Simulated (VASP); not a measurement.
MgO: energy against the displacement of an atom

MgO (rock salt, Fm-3m, 9.327 Å³/atom and stress up to 0.24 GPa in the undisplaced cell, cube axes along x, y and z) under a displacement u of the O atom at (2.105, 2.105, 2.105) Å, one of 2 in the cell, and of all its periodic images, along (0, 0, 1). PBEsol in VASP (plane waves, PAW), 600 eV, 12×12×12 Γ-centred mesh, Gaussian smearing 0.05 eV; the cell and the other atoms are held.

Here q stands for square of the displacement and y for E less E0.

```
square of the displacement (Å²)  E less E0 (meV/cell)
-------------------------------  --------------------
0.0000                                            0.0
0.0004                                            1.1
0.0016                                            4.4
0.0049                                           13.6
0.0324                                              ?
```

### Question
Fit y against q with a straight line, and predict the withheld value at q = 0.0324.

### Answer
Means: q 0.0017250, y 4.78. About the means, the sum of products is 0.041173 and the sum of squares of q is 1.4827e-5; the slope is their ratio. Least squares gives y = -0.01 + 2777·q. Residuals (row less fit): 0.01, 0.00, -0.03, 0.00; standard error 0.02 (degrees of freedom: 2). By symmetry the energy is the same for u and −u. Twice the slope estimates the force constant of this zone-centre displacement, 5.55 ± 0.01 eV/Å²; the ± is the fit's alone, and anharmonicity within the fitted rows puts this value slightly above the harmonic one. At the withheld row, y = -0.01 + 2777 × 0.0324 = 89.96 meV/cell. The calculation gives 99.0 meV/cell, 9.04 meV/cell above the prediction (9.1 % of the range of y in the table). The row lies outside the fitted rows, so this is an extrapolation. The scatter of the fitted rows lies at the last printed digit.

A polynomial of degree 2 through the 6 other runs of the series gives 99.0 there, so most of the miss is curvature that the fit leaves out. Rows are the converged runs of the series near zero and its far end, less any whose ions stayed unrelaxed beside relaxed ones; series whose fitted rows scatter by over a few per cent of the range, as at a crossing or softening among them, aren't shown in this form. Most that stay on the fit to the last digits aren't either.
